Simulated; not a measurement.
Start of a relaxation of zinc blende GaSb, (110) cell, strained to Ge (held in plane at the lattice of Ge) (the substrate's cell is 0.3 % off cubic on its mesh, so the two in-plane strains differ):

```xyz
4
Lattice="4.0776 0.0000 0.0000 0.0000 5.7506 0.0000 0.0000 0.0000 4.6312" Properties=species:S:1:pos:R:3 pbc="T T T"
Ga     0.0000     0.0000     0.0000
Sb     2.0388     1.4377     0.0000
Ga     2.0388     2.8753     2.3156
Sb     0.0000     4.3130     2.3156
```

The numbers are results of PBE (plane waves to 420 eV, PAW), not measurements. No spin–orbit coupling. Its k-point mesh 8×6×7, Fermi–Dirac width 0.01 eV.

Held fixed: cell quantities a, b, angles; free forces relaxed under 0.01 eV/Å.

Problem. What does it relax into, and how much energy is released?

Solution. The energy falls by 0.192 eV, and the end has space group Imm2, which the start had and the run cannot lower.

```xyz
4
Lattice="4.0776 0.0000 0.0000 0.0000 5.7506 0.0000 0.0000 0.0000 4.6747" Properties=species:S:1:pos:R:3 pbc="T T T"
Ga     0.0000    -0.0827     0.0000
Sb     2.0388     1.5203     0.0000
Ga     2.0388     2.7927     2.3374
Sb     0.0000     4.3956     2.3374
```
